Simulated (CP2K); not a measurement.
Band structure of GaSe (P6_3/mmc, 8 atoms in the cell).

```
CELL_PARAMETERS angstrom
      3.79294     0.00000     0.00000
     -1.89647     3.28478     0.00000
      0.00000     0.00000    16.61485
ATOMIC_POSITIONS crystal
  Ga 0.33333 0.66667 0.17614
  Ga 0.66667 0.33333 0.82386
  Ga 0.66667 0.33333 0.67614
  Ga 0.33333 0.66667 0.32386
  Se 0.33333 0.66667 0.60613
  Se 0.66667 0.33333 0.39387
  Se 0.66667 0.33333 0.10613
  Se 0.33333 0.66667 0.89387
```

Computed with PBE, GPW, DZVP-MOLOPT-SR-GTH basis, GTH-PBE potentials (GTH_POTENTIALS) (CP2K).

Settings: CUTOFF = 600 Ry; REL_CUTOFF = 40 Ry; KPOINTS/SCHEME = MONKHORST-PACK 5 5 1; XC_FUNCTIONAL = PBE; Ga/BASIS_SET = DZVP-MOLOPT-SR-GTH-q13; Ga/POTENTIAL = GTH-PBE-q13; Se/BASIS_SET = DZVP-MOLOPT-SR-GTH-q6; Se/POTENTIAL = GTH-PBE-q6; METHOD = GPW; EPS_DEFAULT = 1e-10; EXTRAPOLATION = USE_GUESS; NGRIDS = 5; SCF_GUESS = ATOMIC; EPS_SCF = 1e-06.

The starting cell comes from a database of computed structures (which also holds hypothetical and non-ambient phases and stackings), without a prior relaxation at this level. Its lattice was rescaled by a random factor within 2.5 % of one. Values carry the incompleteness of an atom-centred basis.

Question: Predict the gap along the standard path and the places of the band edges.

Answer: The gap along the path is 0.94 eV, direct at Γ to within 0.01 eV.

Levels in eV from the top of the valence band on the SCF mesh, bands 35 to 39:
```
point     35     36     37     38    39
-----  -----  -----  -----  -----  ----
Γ      -1.19  -1.12  -1.12   0.00  0.94
M      -2.28  -2.14  -2.12  -1.74  1.30
K      -2.12  -2.12  -2.06  -2.06  1.82
A      -1.15  -1.15  -0.70  -0.70  1.46
L      -2.33  -2.33  -1.93  -1.93  1.56
H      -2.35  -2.35  -1.88  -1.88  2.01
```

Higher empty bands are left out: an atom-centred basis made for the valence describes them poorly.
